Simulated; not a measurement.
Cost and result by functional for the ionisation potential of the (111) surface of rutile TiO2 in its 1x1 cell (cut with top plane Ti, bottom plane Ti), relaxed from an ideal cut (the real face may reconstruct), outermost plane spacing 0.86 Å in the ideal cut (one of several cuts of this face), with 1 Ti a cell over the bulk's ratio, in the program (plane waves, PAW). Single points on the PBE structure, on one kind of machine; costs are rough ratios of the slab run's core time (references not counted) to the cheapest single point. r2SCAN's cost holds its higher cutoff (500 against 420 eV). Differences are taken against r2SCAN for comparison alone: no measured value is at hand, so the table doesn't rank accuracy.

Slab: 31 atoms, O20Ti11, 11.0 Å thick at the start; k 5x5x1, smearing 0.025 eV, dipole-corrected; all atoms relaxed; held to the start's symmetry, so lower structures may exist; no spin (no spin-polarised run to compare, though such a face may carry moments), no spin-orbit, no U. The slab shows no gap on its mesh, so the ionisation potential is taken from the bulk's valence band edge, placed in the slab, to the vacuum level; it is not the work function, which starts at the Fermi level. These notes are the PBE run's.

| functional | relative cost | ionisation potential (eV) | less r2SCAN (eV) |
|---|---|---|---|
| LDA | 1 | 5.62 | -0.24 |
| RPBE | 1 | 5.36 | -0.50 |
| PBEsol | 1 | 5.40 | -0.46 |
| r2SCAN | 2 | 5.86 | 0.00 |
| PBE (the relaxed run's value) | – | 5.44 | -0.41 |

The values span 0.50 eV, while the single points' costs differ by a factor of roughly 2. Differences are of unrounded values.

The program is a first-principles code.
